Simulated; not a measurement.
Consider a 24-atom cell of Ti(Si,Ge)2 started in the TiSi2 (C54) type structure, site fractions Si 0.250, Ge 0.750, short-range order -0.11 among the nearest mixed sites of the first mixed sublattice (0 is random, a negative value favours unlike neighbours), space group P1 at the end. Its start:

```
CELL_PARAMETERS angstrom
     -4.98460     4.26163    -4.42897
      4.98544     4.26452     4.43084
      4.98282     4.26261    -4.42600
ATOMIC_POSITIONS crystal
  Ti 0.74932 0.99828 0.25160
  Ti 0.00094 0.50329 0.49696
  Ti 0.25416 0.00078 0.74973
  Ti 0.50132 0.50313 0.99808
  Ti 0.87604 0.50219 0.12444
  Ti 0.12467 0.99961 0.37733
  Ti 0.37766 0.50315 0.62238
  Ti 0.62500 0.99911 0.87821
  Si 0.07558 0.32555 0.24776
  Ge 0.34445 0.84414 0.49234
  Si 0.56842 0.32104 0.76426
  Ge 0.84336 0.84160 0.99828
  Ge 0.40929 0.64793 0.24965
  Ge 0.66969 0.17899 0.50271
  Ge 0.90786 0.65783 0.74925
  Ge 0.17757 0.17761 0.99972
  Ge 0.77199 0.64754 0.38556
  Ge 0.05838 0.17901 0.60939
  Ge 0.28007 0.65622 0.88042
  Si 0.55138 0.18062 0.12643
  Si 0.45586 0.31921 0.36702
  Ge 0.71161 0.84198 0.62535
  Ge 0.94400 0.32519 0.87756
  Ge 0.22137 0.84598 0.12558
```

The mixing enthalpy is taken against the end members in the TiSi2 (C54) type type (which need not be the stable form of every end member), relaxed in the same cell and mesh.

All values below come from PBE (plane waves to 420 eV, PAW). Scalar-relativistic, without spin–orbit coupling; the runs are not spin-polarised. Its k-point mesh 5×5×5, Fermi–Dirac width 0.05 eV.

```
end member  weight  volume per atom (Å³)
----------  ------  --------------------
TiSi2        0.250                 14.18
TiGe2        0.750                 16.16
```

Predict the alloy's volume, bond lengths and mixing enthalpy.


* **volume per atom**: 15.66 Å³
* **Ge–Ti bonds (within 1.22 times the sum of covalent radii)**: 2.780 Å on average, from 2.595 to 2.958 (60)
* **Si–Ti bonds (within 1.22 times the sum of covalent radii)**: 2.750 Å on average, from 2.578 to 2.909 (20)
* **mixing enthalpy per site of the mixed sublattice**: 20 meV
* **departure of the mean lattice parameter from Vegard's line**: under 0.15 %, inside the noise of the relaxations
